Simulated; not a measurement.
Seebeck coefficient (μV/K, mean over directions) of n-type ZnSnP$_{2}$ (I-42d) against carrier density, PBEsol, rigid bands. Computed gap 0.80 eV; densities at which minority carriers matter at this gap, or further valleys turn the trend, are left out. Conductivity mass 0.081 mₑ (harmonic mean over directions), N_c = 5.0e17 cm⁻³ at 300 K.

```csv
electron density,300 K,500 K
1e16 cm⁻³,?,-659
1e17 cm⁻³,-355,-462
1e18 cm⁻³,?,-277
3e18 cm⁻³,-108,?
1e19 cm⁻³,-84,-176
```

Problem. Some entries are withheld; supply them.

Solution. 
- 1e16 cm⁻³, 300 K: -551
- 1e18 cm⁻³, 300 K: -173
- 3e18 cm⁻³, 500 K: -210

Rigid bands with a gap fixed in temperature, one relaxation time for all states, no polarons or phonon drag, and whether or not such doping can be reached. Spin-orbit coupling is left out.

Computed structure, not matched to a measured one here, so possibly hypothetical: ZnSnP2 (I-42d).
